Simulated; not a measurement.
# Response to strain in PtS2

Start from PtS$_{2}$ in the CdI2 type structure (space group P-3m1, No. 164; a = 3.560 Å, c = 4.382 Å; layered; relaxed with 0.1 eV smearing). At this level the layers collapse towards each other (c shrinks from a starting 5.04 Å) and the bands overlap, whereas real PtS$_{2}$ is a semiconductor with a wider layer spacing. The strain response below is that of the collapsed, metallic state. Axes: x lies along a and z along c of the hexagonal cell.

Strains are applied to the cell and any free atomic positions relax; under biaxial strain the out-of-plane vector relaxes too.

All numbers come from an electronic-structure code, PBEsol-D3(BJ), PAW, cutoff 420 eV, no SOC.

Notes on the quantities. in-plane stress: mean in-plane stress (compression positive).

```tsv
change	in-plane stress	volume per atom
base	–	16.03 Å³
biaxial strain −2.50 %, plane normal [001], relaxed out of plane	+7.5 GPa	15.71 Å³
biaxial strain −2.00 %, plane normal [001], relaxed out of plane	+5.9 GPa	15.77 Å³
biaxial strain −1.50 %, plane normal [001], relaxed out of plane	+4.4 GPa	15.83 Å³
biaxial strain −1.00 %, plane normal [001], relaxed out of plane	+2.9 GPa	15.89 Å³
biaxial strain −0.50 %, plane normal [001], relaxed out of plane	+1.5 GPa	15.96 Å³
biaxial strain +1.00 %, plane normal [001], relaxed out of plane	-2.8 GPa	16.17 Å³
biaxial strain +2.00 %, plane normal [001], relaxed out of plane	-5.5 GPa	16.32 Å³
biaxial strain +2.50 %, plane normal [001], relaxed out of plane	-6.8 GPa	16.39 Å³
biaxial strain +3.00 %, plane normal [001], relaxed out of plane	[?]	[?]
```

Problem. Some entries are withheld; estimate them.

Solution. 
- biaxial strain +3.00 %, plane normal [001], relaxed out of plane, in-plane stress: -8.1 GPa
- biaxial strain +3.00 %, plane normal [001], relaxed out of plane, volume per atom: 16.47 Å³

Stability against distortions was not tested. All final runs are without spin polarisation.
